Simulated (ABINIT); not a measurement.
ABINIT run on Mg2Sn (Fm-3m, 3 atoms in the cell): self-consistent single point

Method of the run: PBE, norm-conserving pseudopotentials (PseudoDojo nc-sr-05 PBE standard) (plane waves; ABINIT 10.0.3).

Input as run:

```
# Mg2Sn, PseudoDojo nc-sr-05 PBE standard
pp_dirpath "./"
pseudos "Mg.upf, Sn.upf"
acell 4.7657017153 4.7657017153 4.7657017153 Angstrom
rprim
        -0.0000000000    0.7071067812    0.7071067812
         0.7071067812   -0.0000000000    0.7071067812
         0.7071067812    0.7071067812    0.0000000000
natom 3
ntypat 2
znucl 12 50
typat 1 1 2
xred
         0.2500000000    0.2500000000    0.2500000000
         0.7500000000    0.7500000000    0.7500000000
         0.0000000000    0.0000000000    0.0000000000
ecut 84 Ry
ixc 11
occopt 3
tsmear 0.00036749
nband 23
kptopt 1
ngkpt 3 3 3
nshiftk 1
shiftk 0 0 0
nstep 60
toldfe 1.0e-09
prtwf 0
prtden 0
prtvol 1
```

The program printed (abridged):

```
 Symmetries : space group Fm -3 m (#225); Bravais cF (face-center cubic)

 -outvars: echo values of preprocessed input variables --------
            acell      9.0058710729E+00  9.0058710729E+00  9.0058710729E+00 Bohr
             ecut      4.20000000E+01 Hartree
              ixc          11
         kptrlatt        3    0    0      0    3    0      0    0    3
          kptrlen      2.70176132E+01
            natom           3
            nband          23
            ngfft          54      54      54
             nkpt           4
            nstep          60
             nsym          48
           ntypat           2
           occopt           3
            rprim     -0.0000000000E+00  7.0710678120E-01  7.0710678120E-01
                       7.0710678120E-01 -0.0000000000E+00  7.0710678120E-01
                       7.0710678120E-01  7.0710678120E-01  0.0000000000E+00
          spgroup         225
           toldfe      1.00000000E-09 Hartree
           tsmear      3.67490000E-04 Hartree
            typat      1  1  2
             xred      2.5000000000E-01  2.5000000000E-01  2.5000000000E-01
                       7.5000000000E-01  7.5000000000E-01  7.5000000000E-01
                       0.0000000000E+00  0.0000000000E+00  0.0000000000E+00
            znucl       12.00000   50.00000

== DATASET  1 ==================================================================

 Exchange-correlation functional for the present dataset will be:
  GGA: Perdew-Burke-Ernzerhof functional - ixc=11
 Citation for XC functional:
  J.P.Perdew, K.Burke, M.Ernzerhof, PRL 77, 3865 (1996)

 Real(R)+Recip(G) space primitive vectors, cartesian coordinates (Bohr,Bohr^-1):
 R(1)=  0.0000000  6.3681125  6.3681125  G(1)= -0.0785162  0.0785162  0.0785162
 R(2)=  6.3681125  0.0000000  6.3681125  G(2)=  0.0785162 -0.0785162  0.0785162
 R(3)=  6.3681125  6.3681125  0.0000000  G(3)=  0.0785162  0.0785162 -0.0785162
 Unit cell volume ucvol=  5.1649031E+02 bohr^3
 Angles (23,13,12)=  6.00000000E+01  6.00000000E+01  6.00000000E+01 degrees

 getcut: wavevector=  0.0000  0.0000  0.0000  ngfft=  54  54  54
         ecut(hartree)=     42.000   => boxcut(ratio)=   2.05602

12 -101130 1 -1 1510                          pspcod,pspxc,lmax,lloc,mmax
     nproj     2     2     0     0

12 -101130 3 -1 1640                          pspcod,pspxc,lmax,lloc,mmax
     nproj     2     2     2     2

   2.50398972E+03                                ecore*ucvol(ha*bohr**3)

_setup2: Arith. and geom. avg. npw (full set) are    6711.963    6711.955

--- !BeginCycle
solver: {iscf: 7, nstep: 60, nline: 4, wfoptalg: 0, }
tolerances: {toldfe: 1.00E-09, }
...

     iter   Etot(hartree)      deltaE(h)  residm     vres2
 ETOT  1  -197.02431117442    -1.970E+02 4.253E-01 5.126E+01
 ETOT  2  -197.62251189142    -5.982E-01 3.011E-03 7.172E+01
 ETOT  3  -197.62718442946    -4.673E-03 1.108E-03 1.771E+01
 ETOT  4  -197.62843379573    -1.249E-03 8.312E-04 9.994E-01
 ETOT  5  -197.62848925129    -5.546E-05 1.205E-03 2.575E-01
 ETOT  6  -197.62850768347    -1.843E-05 1.012E-04 3.803E-03
 ETOT  7  -197.62850788792    -2.044E-07 1.530E-04 7.080E-05
 ETOT  8  -197.62850789201    -4.090E-09 1.287E-05 3.103E-06
 ETOT  9  -197.62850789226    -2.569E-10 1.447E-05 6.715E-08
 ETOT 10  -197.62850789226     8.896E-12 1.160E-06 8.002E-10

 At SCF step   10, etot is converged :
  for the second time, diff in etot=  8.896E-12 < toldfe=  1.000E-09

 Cartesian components of stress tensor (hartree/bohr^3)
  sigma(1 1)= -4.46172871E-05  sigma(3 2)=  0.00000000E+00
  sigma(2 2)= -4.46172871E-05  sigma(3 1)=  0.00000000E+00
  sigma(3 3)= -4.46172871E-05  sigma(2 1)=  0.00000000E+00

 ----iterations are completed or convergence reached----

 reduced coordinates (array xred) for    3 atoms
       0.250000000000      0.250000000000      0.250000000000
       0.750000000000      0.750000000000      0.750000000000
       0.000000000000      0.000000000000      0.000000000000
 cartesian forces (eV/Angstrom) at end:
    1     -0.00000000000000     0.00000000000000    -0.00000000000000
    2      0.00000000000000    -0.00000000000000    -0.00000000000000
    3     -0.00000000000000    -0.00000000000000     0.00000000000000
 frms,max,avg= 2.9818632E-28 4.5297754E-28   0.000E+00  0.000E+00  0.000E+00 e/A
 length scales=  9.005871072940  9.005871072940  9.005871072940 bohr
              =  4.765701715300  4.765701715300  4.765701715300 angstroms
 Fermi (or HOMO) energy (hartree) =   0.12808   Average Vxc (hartree)=  -0.33041
 Eigenvalues (hartree) for nkpt=   4  k points:
 kpt#   1, nband= 23, wtk=  0.03704, kpt=  0.0000  0.0000  0.0000 (reduced coord)
  -2.69654   -2.69649   -1.47522   -1.47522   -1.47522   -1.47496   -1.47496   -1.47496
  -0.64231   -0.64231   -0.64231   -0.64089   -0.64089   -0.21053    0.12648    0.12648
   0.12648    0.18006    0.20223    0.20223    0.20223    0.27238    0.32505
      occupation numbers for kpt#   1
   2.00000    2.00000    2.00000    2.00000    2.00000    2.00000    2.00000    2.00000
   2.00000    2.00000    2.00000    2.00000    2.00000    2.00000    1.97420    1.97420
   1.97420    0.00000    0.00000    0.00000    0.00000    0.00000    0.00000
 prteigrs : prtvol=0 or 1, do not print more k-points.

--- !EnergyTerms
comment             : Components of total free energy in Hartree
kinetic             :  1.14691307848684E+02
hartree             :  6.52391327951921E+01
xc                  : -3.79530287730329E+01
Ewald energy        : -9.74635772798626E+01
psp_core            :  4.84808653505662E+00
local_psp           : -1.71886502577295E+02
non_local_psp       : -7.51039144469823E+01
internal            : -1.97628495898240E+02
'-kT*entropy'       : -1.19940151635869E-05
total_energy        : -1.97628507892255E+02
total_energy_eV     : -5.37774518993520E+03
band_energy         : -3.50193036849967E+01
...

-Cartesian components of stress tensor (GPa)         [Pressure=  1.3127E+00 GPa]
- sigma(1 1)= -1.31268568E+00  sigma(3 2)=  0.00000000E+00
- sigma(2 2)= -1.31268568E+00  sigma(3 1)=  0.00000000E+00
- sigma(3 3)= -1.31268568E+00  sigma(2 1)=  0.00000000E+00

 Calculation completed.
```

The run converged in 10 iterations.

The starting cell has typed, rounded lattice constants, without a prior relaxation at this level. Its lattice was rescaled by up to half a per cent.

Cost on one core of a shared machine: roughly 50 s.
